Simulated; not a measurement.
Base system: Mg2Si (space group Fm-3m, No. 225; a = 6.338 Å).

Structures relaxed with r2SCAN, scalar-relativistic without spin-orbit coupling.

Base:

Simulated powder pattern, Co Kα, λ = 1.79026 Å (kinematic, ideal powder, no thermal factors, no anomalous dispersion; the 14 strongest lines at most, above 2 %, up to 2θ = 90°):

```csv
2θ (°),I/Imax (%),hkl
28.32,37,(111)
32.81,11,(200)
47.09,100,(220)
55.86,15,(311)
58.58,2.9,(222)
68.79,16,(400)
75.99,6.3,(331)
78.34,3.4,(420)
87.56,34,(422)
```

After one change:

Simulated powder pattern, Co Kα, λ = 1.79026 Å (kinematic, ideal powder, no thermal factors, no anomalous dispersion; the 14 strongest lines at most, above 2 %, up to 2θ = 90°):

| 2θ (°) | I/Imax (%) |
|---|---|
| 27.96 | 37 |
| 32.40 | 11 |
| 46.48 | 100 |
| 55.12 | 15 |
| 57.79 | 3.0 |
| 67.83 | 16 |
| 74.90 | 6.2 |
| 77.19 | 3.5 |
| 86.22 | 34 |

Task: Which of these changes matches the shifts?
A) pressure −2 GPa
B) pressure −1 GPa
C) pressure 7 GPa
D) pressure 75 GPa

Result: A, pressure −2 GPa. Its volume per atom is 22.02 Å³ against 21.22 Å³, and its space group is Fm-3m (No. 225).

The mesh was chosen for an insulator and is coarse for the gapless case. Load acts through the strain it causes; cell and atoms are relaxed under it. Stability against distortions was not tested. No other phases were tried under pressure. All final runs are without spin polarisation.
